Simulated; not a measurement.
**TiC: response to strain**

The parent structure is TiC in the rock salt structure (space group Fm-3m, No. 225; a = 4.333 Å; relaxed with 0.1 eV smearing). Axes: x, y, z lie along the cube axes.

Strains are applied to the cell and any free atomic positions relax; under biaxial strain the out-of-plane vector relaxes too.

The values are results of an electronic-structure code, PBE, PAW, cutoff 420 eV, without spin-orbit coupling, not measurements.

| biaxial strain, plane normal [001], relaxed out of plane (%) | out-of-plane strain (%) |
|---|---|
| 0 | 0.00 |
| 0.5 | -0.23 |
| 1 | -0.46 |
| 1.5 | -0.69 |
| 2 | -0.90 |
| 2.5 | ? |
| 3 | -1.32 |

Question: Fit ε⊥ = −νε + γε² (strains in %) to the rows shown and predict the withheld row.

Answer: Least squares on the printed values gives ν = 0.47 (the biaxial Poisson response) and γ = 0.011 (largest residual 0.01 %); this predicts -1.11 %, and the run gives -1.11 %, in agreement.

Whether these cells are dynamically stable was not tested. All final runs are without spin polarisation.
